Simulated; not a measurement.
Levels about the gap of amorphous Zr$_{20}$O$_{43}$Al$_{2}$ (65 atoms in a cell of 800 Å³, 5.33 g/cm³; zone centre alone, so wide bands show as single levels with stretches between that a denser mesh fills), at the geometry that PBE relaxed, where it gives 0.0 GPa on a denser mesh. The participation number counts the atoms over which a state spreads; weights are charges in smoothed Voronoi cells. The levels come from a single point, so bond lengths are those of that geometry. Method of the levels: r2SCAN, scalar-relativistic without spin-orbit coupling. Sampling: the zone centre alone; Fermi-Dirac width 0.02 eV; no spin polarisation. At PBE the levels at the filled edge of the gap are localised (band-tail or defect states).

The cell was made by melting and quenching with the CHGNet potential and then relaxed with DFT. O atoms were pushed apart under 1.9 Å during the dynamics, to hinder bonds among them. The hot cell started wider than the set density and was brought back towards it in steps. It is the lowest in DFT energy of 2 quenches. It is a model cell: composition and starting density were chosen by hand, and all elements were melted together. No dispersion term was used. Its density started from a set value of 5.15 and ended at 5.33 g/cm³. The simulated quench (nominally 380 K/ps over its main leg) is rapid and tends to freeze in more defects than a deposited or slowly cooled glass has. A cell of this size samples the disorder only roughly. The volume was free in the relaxation, at fixed shape. Stress components on the final sampling reach 1.1 GPa.

```json
[
 {"E - E(highest filled), eV": "-0.41", "filling": "filled", "participation number": "16.4", "largest on": "O, 2 neighbours", "weight O": "0.95", "weight Zr": "0.04", "weight Al": "0.01"},
 {"E - E(highest filled), eV": "-0.40", "filling": "filled", "participation number": "22.6", "largest on": "O, 3 neighbours", "weight O": "0.95", "weight Zr": "0.05", "weight Al": "0.00"},
 {"E - E(highest filled), eV": "-0.36", "filling": "filled", "participation number": "23.0", "largest on": "O, 4 neighbours", "weight O": "0.95", "weight Zr": "0.05", "weight Al": "0.00"},
 {"E - E(highest filled), eV": "-0.30", "filling": "filled", "participation number": "15.9", "largest on": "O, 3 neighbours", "weight O": "0.95", "weight Zr": "0.05", "weight Al": "0.00"},
 {"E - E(highest filled), eV": "-0.24", "filling": "filled", "participation number": "17.2", "largest on": "O, 3 neighbours", "weight O": "0.95", "weight Zr": "0.05", "weight Al": "0.00"},
 {"E - E(highest filled), eV": "-0.24", "filling": "filled", "participation number": "15.4", "largest on": "O, 3 neighbours", "weight O": "0.94", "weight Zr": "0.05", "weight Al": "0.01"},
 {"E - E(highest filled), eV": "0.00", "filling": "filled", "participation number": "8.2", "largest on": "O, 3 neighbours", "weight O": "0.95", "weight Zr": "0.04", "weight Al": "0.01"},
 {"E - E(highest filled), eV": "3.91", "filling": "empty", "participation number": "11.6", "largest on": "Zr, 7 neighbours", "weight O": "0.33", "weight Zr": "0.67", "weight Al": "0.00"},
 {"E - E(highest filled), eV": "4.01", "filling": "empty", "participation number": "21.7", "largest on": "Zr, 6 neighbours", "weight O": "0.34", "weight Zr": "0.66", "weight Al": "0.00"},
 {"E - E(highest filled), eV": "4.15", "filling": "empty", "participation number": "22.7", "largest on": "Zr, 8 neighbours", "weight O": "0.33", "weight Zr": "0.66", "weight Al": "0.00"},
 {"E - E(highest filled), eV": "4.20", "filling": "empty", "participation number": "24.6", "largest on": "Zr, 7 neighbours", "weight O": "0.34", "weight Zr": "0.66", "weight Al": "0.00"},
 {"E - E(highest filled), eV": "4.24", "filling": "empty", "participation number": "29.3", "largest on": "Zr, 6 neighbours", "weight O": "0.33", "weight Zr": "0.67", "weight Al": "0.00"},
 {"E - E(highest filled), eV": "4.30", "filling": "empty", "participation number": "21.9", "largest on": "Zr, 8 neighbours", "weight O": "0.32", "weight Zr": "0.68", "weight Al": "0.00"},
 {"E - E(highest filled), eV": "4.35", "filling": "empty", "participation number": "30.4", "largest on": "Zr, 7 neighbours", "weight O": "0.34", "weight Zr": "0.66", "weight Al": "0.00"}
]
```

Most localised among these is the filled level at +0.00 eV, on a O atom, which has 3 neighbours (Al 1.85 Å, Zr 2.05 Å, Zr 2.19 Å).
